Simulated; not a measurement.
The starting structures come from a database of crystals and need not be the phases stable at ambient conditions.

**Evanescent states of LaGaO3 (R-3c, not sure to be the ambient phase, 10 atoms a cell, 12.2 Å³ an atom, -5 GPa at this level) along the normal of (110)**

Calculation: r2SCAN (plane waves, PAW).

The gap is the functional's own, uncorrected, and κ follows it; spin-orbit coupling is left out.

Energies count from the valence-band top; κ is the least over a 6×4 mesh across the current.

```tsv
E (eV)	κ (1/Å)	where
0.10	0.187	off Γ
0.28	0.239	off Γ
0.47	0.278	off Γ
0.67	0.308	off Γ
0.85	0.334	off Γ
1.04	0.355	off Γ
1.24	[?]	off Γ
1.43	[?]	off Γ
1.61	[?]	off Γ
1.80	[?]	off Γ
2.00	[?]	off Γ
2.19	[?]	off Γ
2.38	[?]	off Γ
2.56	[?]	Γ
2.75	[?]	Γ
2.94	[?]	Γ
3.13	0.379	Γ
3.33	0.355	Γ
3.52	0.287	Γ
3.71	0.229	Γ
3.90	0.155	Γ
```

Problem. What belongs in the gaps?

Solution. 
- 1.24, κ (1/Å): 0.374
- 1.43, κ (1/Å): 0.388
- 1.61, κ (1/Å): 0.400
- 1.80, κ (1/Å): 0.410
- 2.00, κ (1/Å): 0.419
- 2.19, κ (1/Å): 0.425
- 2.38, κ (1/Å): 0.424
- 2.56, κ (1/Å): 0.419
- 2.75, κ (1/Å): 0.408
- 2.94, κ (1/Å): 0.395
